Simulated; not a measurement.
A periodic model of amorphous zirconia (Zr$_{40}$O$_{80}$): The frame is taken from the quench, at a set temperature of 300 K (mean kinetic temperature of the stretch 313 K), run with the CHGNet potential and a short-range wall. O atoms were pushed apart under 1.9 Å during the dynamics, to hinder bonds among them. The volume is set by the preparation, not predicted. It is a model cell: composition and starting density were chosen by hand, and all elements were melted together. The stretch lasted under a few ps.

```xyz
120
Lattice="11.3934 0.0000 0.0000 0.0000 11.3934 0.0000 0.0000 0.0000 11.3934" Properties=species:S:1:pos:R:3 pbc="T T T"
Zr    11.1464     9.6499     8.5742
Zr     9.3387     6.1567     5.8893
Zr     4.7825    11.3506     0.3299
Zr     4.2553     9.2934     3.3431
Zr     5.3723     4.7119    10.9639
Zr     1.3484     9.9946     1.2109
Zr    11.3791     2.7202     6.0366
Zr     6.9885    11.3310     3.0437
Zr     6.6473     4.2201     7.1262
Zr    10.1462    10.6158     5.1643
Zr     2.0512     1.3750     3.9711
Zr     8.6273     5.2820     1.3225
Zr     5.9648     7.9815     0.7472
Zr    11.2157     7.0464    10.8035
Zr     7.3853     2.0352    11.0646
Zr     3.1114     7.8633     9.9365
Zr     4.2866     7.4267     6.6128
Zr     2.3414    10.2390     6.1723
Zr     8.4100     1.0822     7.4830
Zr     1.1831     7.9484     4.3199
Zr     1.9358     4.0908     9.3843
Zr     5.3468     9.8719     8.6839
Zr     3.0008     3.6735     6.2326
Zr     1.1306     6.5526     7.2780
Zr     5.0754     1.9144     8.6301
Zr     8.3978     9.9815    10.5506
Zr     6.9213     6.9880     8.6224
Zr     2.0325     0.2159     9.6611
Zr    10.5123     1.4552    10.1796
Zr    10.4408     0.9319     2.1559
Zr     2.9069     5.9369     1.5508
Zr     4.9664     0.7846     5.5899
Zr     4.9291     3.3203     3.3108
Zr     8.4088     3.1356     4.1406
Zr     6.6279     6.1121     3.9108
Zr     0.1011     4.8499     3.4862
Zr     9.5260     8.5436     2.4289
Zr     9.6980     4.5079     9.2903
Zr     7.3347     8.9939     5.5165
Zr     1.8638     2.6049     0.8874
O      5.8532    10.5094     4.4961
O      6.3527     1.1260     1.3839
O      9.9208     8.6581     9.9994
O      5.0011     4.8422     4.5579
O      3.0049     3.9595    11.0298
O      7.9315     8.7831     0.8330
O      6.6901     6.4856    10.7347
O      8.1333    10.8104     6.2053
O      6.2396     1.7196     3.9403
O      4.3035     0.1538     9.4032
O      1.9570     8.9841     2.7707
O      6.1634     0.4313     7.4445
O      3.1662     2.8767     8.1453
O      1.1683     2.2015     9.9095
O      4.8635     9.3210    10.7664
O      5.8583     6.0715     6.8619
O      8.2974     9.7998     3.7294
O      1.3547     4.4095     1.7918
O      1.1883     4.2302     7.2135
O      3.0252     5.8544     6.2431
O      7.0377     4.0417     3.0356
O      0.1841     5.0502     9.9564
O      1.7632     1.8014     6.0323
O     11.3799     6.3116     5.1116
O      4.4019     7.5126     2.2190
O      1.2301    11.0583     7.9705
O     10.7063     8.8376     4.1482
O      7.1450     6.4117     1.9960
O      5.6166     7.7440     4.6744
O      9.0249     0.5871     0.2109
O      3.6995     0.1392     6.9499
O      0.2399    11.1363    10.5125
O      7.2704     2.3664     8.8801
O      3.2594     8.6705     5.1639
O     10.4701     5.9927     7.6281
O      3.7853     2.3297     4.8684
O      4.4010     6.6223    11.3366
O     10.0235     6.5922     2.2825
O     11.2667     1.9654     3.8718
O      8.7181     1.1794     3.2537
O      1.8859     6.8840     0.1019
O      3.4927    10.3044     1.4906
O      5.3939     2.4528    10.5923
O      1.4442     3.9025     4.6026
O      8.3336     7.3518     4.4288
O      7.9380     2.5456     6.1411
O     10.1264     4.1903     5.0482
O      4.8864     7.6136     8.7420
O      9.5605     5.8613    10.9666
O      4.4934     4.5677     1.6887
O     10.1569     2.5387     8.3495
O      9.7768     3.9339     2.4434
O      2.9596     1.0159    11.3366
O      5.5322     4.5589     8.9946
O      9.4961    11.1890     8.8625
O      8.1544     5.1668     8.2524
O      7.6090     4.9612     5.3127
O      5.8094     9.7987     2.0129
O     10.3184    10.2980     1.9824
O      1.6981     6.3231     3.1648
O      0.8254     7.8626     9.0346
O     10.1991     1.0626     6.0395
O      2.5870     5.9463     8.7275
O     11.2755     2.1506     0.7669
O      3.2377     2.1583     2.4755
O      6.8307    11.3120    10.3418
O      2.1804     9.6250    10.6555
O      0.8844    10.7713     4.9027
O      5.8116     9.0334     6.8338
O      1.1116     0.4372     2.2076
O      3.4285    11.2150     4.3797
O      5.2566     2.8207     6.7345
O     11.3621     8.4169     0.9599
O      7.2243     8.9141     9.1929
O      7.0788     4.0236     0.4281
O     10.3458     9.5030     6.8269
O      1.1969     8.3454     6.3849
O      3.3738     9.0722     7.9479
O      8.1840     7.5128     6.8846
O      9.2253     3.0127    10.6877
```

These are PBE, scalar-relativistic without spin-orbit coupling (plane waves to 420 eV, PAW) values and carry that method's errors. Sampling: the zone centre alone; Fermi-Dirac width 0.02 eV; no spin polarisation.

Question: What static pressure (without the ions' kinetic part) does the frame have on this sampling and cutoff?

Answer: -2.43 GPa

Question: List the forces that the calculation returns.

Answer: 
| atom | Fx | Fy | Fz |
|---|---|---|---|
| Zr1 | -0.87 | 0.29 | 0.16 |
| Zr2 | 0.49 | 0.36 | 0.51 |
| Zr3 | -0.40 | -0.04 | -0.54 |
| Zr4 | -0.88 | 0.07 | -1.14 |
| Zr5 | -0.35 | 0.13 | 0.17 |
| Zr6 | -0.11 | -0.01 | -0.62 |
| Zr7 | 0.14 | 0.20 | -0.03 |
| Zr8 | 0.00 | 1.13 | -0.75 |
| Zr9 | -0.11 | -0.57 | 0.08 |
| Zr10 | 0.05 | -0.73 | 0.81 |
| Zr11 | -1.26 | -0.89 | -0.16 |
| Zr12 | 0.64 | -1.58 | -0.31 |
| Zr13 | -1.44 | -1.36 | -0.09 |
| Zr14 | 0.86 | 1.88 | 0.65 |
| Zr15 | -0.45 | -0.09 | 0.02 |
| Zr16 | -0.14 | -0.76 | 0.44 |
| Zr17 | 1.44 | 0.24 | -0.02 |
| Zr18 | 0.34 | 1.44 | 1.41 |
| Zr19 | -0.89 | -0.38 | -0.85 |
| Zr20 | -0.93 | 0.09 | -0.39 |
| Zr21 | 0.43 | 0.41 | -1.53 |
| Zr22 | 0.26 | 0.47 | -0.97 |
| Zr23 | -0.16 | 1.10 | 0.32 |
| Zr24 | -1.02 | -2.29 | 0.84 |
| Zr25 | 0.48 | 0.29 | 0.58 |
| Zr26 | 0.27 | 0.76 | 0.12 |
| Zr27 | -0.94 | -0.52 | 0.25 |
| Zr28 | 1.90 | 0.47 | 1.12 |
| Zr29 | -0.04 | 0.24 | 0.27 |
| Zr30 | 0.63 | 0.56 | -0.60 |
| Zr31 | 0.62 | -0.02 | -0.34 |
| Zr32 | 1.47 | -0.55 | 0.23 |
| Zr33 | 0.88 | 0.01 | -1.13 |
| Zr34 | -0.12 | -0.65 | 0.03 |
| Zr35 | -1.64 | -0.04 | 1.11 |
| Zr36 | 0.87 | 0.25 | -0.98 |
| Zr37 | 0.17 | -0.42 | 0.32 |
| Zr38 | 1.12 | -0.86 | -0.02 |
| Zr39 | -0.32 | -0.66 | 0.39 |
| Zr40 | 0.96 | -0.46 | -0.26 |
| O41 | -0.34 | -0.20 | 0.59 |
| O42 | -0.70 | -1.20 | -0.57 |
| O43 | 0.42 | 0.06 | -0.23 |
| O44 | -0.42 | -0.48 | -0.55 |
| O45 | -0.04 | 0.29 | 0.55 |
| O46 | 0.83 | 0.71 | -0.62 |
| O47 | 1.01 | 0.60 | -1.18 |
| O48 | 0.88 | -0.39 | -0.58 |
| O49 | -0.48 | -0.35 | 0.79 |
| O50 | -0.79 | -0.45 | 1.07 |
| O51 | 0.66 | -0.35 | 1.17 |
| O52 | 0.19 | 0.23 | 0.51 |
| O53 | 0.67 | -0.08 | 0.77 |
| O54 | -0.97 | -0.67 | 0.11 |
| O55 | 0.61 | -0.35 | 0.04 |
| O56 | 0.14 | 0.50 | 0.77 |
| O57 | 0.22 | 0.75 | 0.02 |
| O58 | 0.14 | -0.98 | -0.58 |
| O59 | -0.86 | -0.38 | 0.09 |
| O60 | -0.52 | 0.71 | -0.23 |
| O61 | 0.32 | 0.22 | 0.10 |
| O62 | 0.51 | -0.38 | -0.52 |
| O63 | -1.12 | 0.31 | 0.04 |
| O64 | -0.22 | 0.73 | 0.07 |
| O65 | 0.30 | 0.66 | 0.53 |
| O66 | -0.98 | -1.43 | -1.09 |
| O67 | 0.48 | -0.81 | -0.43 |
| O68 | -0.64 | 1.54 | 0.02 |
| O69 | 0.35 | 0.25 | -0.38 |
| O70 | 0.45 | -0.02 | -0.34 |
| O71 | 0.14 | 0.10 | -0.16 |
| O72 | -0.23 | -0.23 | 0.10 |
| O73 | 0.25 | -0.53 | -0.72 |
| O74 | 0.09 | -0.43 | -0.88 |
| O75 | 0.63 | -0.05 | -0.02 |
| O76 | 0.19 | 0.63 | -0.88 |
| O77 | -1.22 | -0.01 | -0.64 |
| O78 | -0.26 | -1.17 | -0.18 |
| O79 | 0.61 | -0.31 | -0.01 |
| O80 | -0.07 | 0.08 | 0.37 |
| O81 | -0.58 | 0.15 | -1.17 |
| O82 | 0.24 | 0.72 | 0.53 |
| O83 | -0.51 | -0.50 | 0.44 |
| O84 | 0.54 | -0.96 | 0.56 |
| O85 | -0.12 | -0.55 | -0.68 |
| O86 | 0.07 | 0.67 | -0.07 |
| O87 | -0.94 | -0.65 | 0.55 |
| O88 | 1.46 | -0.89 | 0.30 |
| O89 | -1.06 | -0.08 | 0.09 |
| O90 | -0.03 | -0.13 | 0.52 |
| O91 | 0.16 | 0.57 | -0.42 |
| O92 | -1.15 | 0.27 | 0.47 |
| O93 | 0.50 | -0.16 | 1.01 |
| O94 | 0.40 | -0.28 | -0.80 |
| O95 | 0.02 | 0.62 | 0.99 |
| O96 | -1.08 | 0.36 | -0.30 |
| O97 | 1.55 | -0.03 | 0.56 |
| O98 | 1.05 | 0.58 | -0.29 |
| O99 | 0.61 | 2.39 | -0.03 |
| O100 | -0.04 | 1.04 | 0.82 |
| O101 | 0.07 | -0.39 | 0.18 |
| O102 | -0.30 | 0.04 | 0.93 |
| O103 | -0.22 | 1.39 | 0.77 |
| O104 | -0.21 | -0.16 | -0.76 |
| O105 | -0.71 | 0.73 | -0.55 |
| O106 | -0.76 | -0.34 | 0.15 |
| O107 | 0.32 | 0.06 | -0.55 |
| O108 | -0.43 | 0.28 | 0.39 |
| O109 | -0.11 | 0.15 | 0.63 |
| O110 | 0.59 | 0.02 | -0.18 |
| O111 | -0.33 | -0.33 | 0.01 |
| O112 | -0.30 | 0.02 | -0.21 |
| O113 | -0.52 | -0.79 | -0.65 |
| O114 | 0.05 | 0.49 | 0.49 |
| O115 | 0.76 | -0.38 | -0.42 |
| O116 | -0.03 | 0.39 | -0.38 |
| O117 | 0.28 | -0.30 | 0.40 |
| O118 | -0.83 | -0.01 | 0.01 |
| O119 | -0.50 | 0.56 | 0.80 |
| O120 | -0.03 | 0.80 | -0.17 |
(forces in eV/Å)
